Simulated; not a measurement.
The parent structure is TiSi2 (space group Cmcm, No. 63; a = 3.515 Å, b = 13.349 Å, c = 3.557 Å).

Structures relaxed with PBEsol, spin-orbit coupling left out, earlier PAW set.

Base:

Simulated powder pattern, Cu Kα1, λ = 1.54056 Å (kinematic, ideal powder, no thermal factors, no anomalous dispersion; the 8 strongest lines at most, above 2 %, up to 2θ = 90°):

```json
[
 {"2θ (°)": "28.41", "I/Imax (%)": "9.9", "hkl": "(021)"},
 {"2θ (°)": "32.43", "I/Imax (%)": "8.9", "hkl": "(130)"},
 {"2θ (°)": "40.51", "I/Imax (%)": "19", "hkl": "(060)"},
 {"2θ (°)": "41.39", "I/Imax (%)": "100", "hkl": "(131)"},
 {"2θ (°)": "48.20", "I/Imax (%)": "9.2", "hkl": "(061)"},
 {"2θ (°)": "51.33", "I/Imax (%)": "14", "hkl": "(002)"},
 {"2θ (°)": "51.99", "I/Imax (%)": "14", "hkl": "(200)"},
 {"2θ (°)": "76.08", "I/Imax (%)": "8.4", "hkl": "(202)"}
]
```

The change: every Ti is replaced by Hf, then cell and atoms are relaxed.

Question: Where do the lines fall after the change?

Answer: 
Simulated powder pattern, Cu Kα1, λ = 1.54056 Å (kinematic, ideal powder, no thermal factors, no anomalous dispersion; the 8 strongest lines at most, above 2 %, up to 2θ = 90°):

| 2θ (°) | I/Imax (%) | hkl |
|---|---|---|
| 24.80 | 25 | (040) |
| 25.15 | 43 | (110) |
| 27.48 | 65 | (021) |
| 35.38 | 24 | (111) |
| 39.71 | 100 | (131) |
| 39.92 | 31 | (150) |
| 45.35 | 17 | (061) |
| 57.93 | 18 | (221) |

The indices refer to each structure's own conventional cell; one index is shown for lines that coincide.

No phonon test of stability was made. The final runs are not spin-polarised.
